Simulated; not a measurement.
A computed series for hypothetical zinc blende HgO: thickness series

The parent structure is HgO in the zinc blende structure (space group F-43m, No. 216; a = 5.293 Å; a hypothetical phase, not in the database extracts checked). Axes: x, y, z lie along the cube axes.

Free-standing slabs (2 atom(s) a layer) normal to [110] with 15 Å of vacuum; in-plane cell held at bulk.

Method: PBE (PAW, without spin-orbit coupling), earlier PAW set.

Notes on the quantities. excess energy per area of both faces: slab less bulk energy over the cell's area: twice a surface energy; uncertain by up to 0.1 J/m².

```csv
variant,gap character,excess energy per area of both faces,band gap,shortest interatomic distance
base,–,–,zero,229.2 pm
1 layer,"indirect, U → Γ",–,1.68 eV,194.3 pm
2 layers,"indirect, X → Γ",0.43 J/m²,1.51 eV,197.6 pm
3 layers,"indirect, X → Γ",0.54 J/m²,1.23 eV,___
4 layers,direct at Γ,0.6 J/m²,0.52 eV,201.8 pm
5 layers,direct at Γ,0.6 J/m²,0.31 eV,201.7 pm
6 layers,direct at Γ,0.6 J/m²,0.22 eV,201.8 pm
7 layers,direct at Γ,0.6 J/m²,___,201.7 pm
```

**Question.** Fill in the withheld entries from the trend.

**Answer.** 
- 3 layers, shortest interatomic distance: 198.4 pm
- 7 layers, band gap: 0.18 eV

Slab and bulk use different k-meshes, which limits the precision of the excess energy. With Hg present, leaving out spin-orbit coupling can change the band edges. No phonon test of stability was made. The final runs are not spin-polarised. A zero or small gap of HgO can be the functional's error rather than a property of the material. Labels are those of the standard path for the cell's own space group.
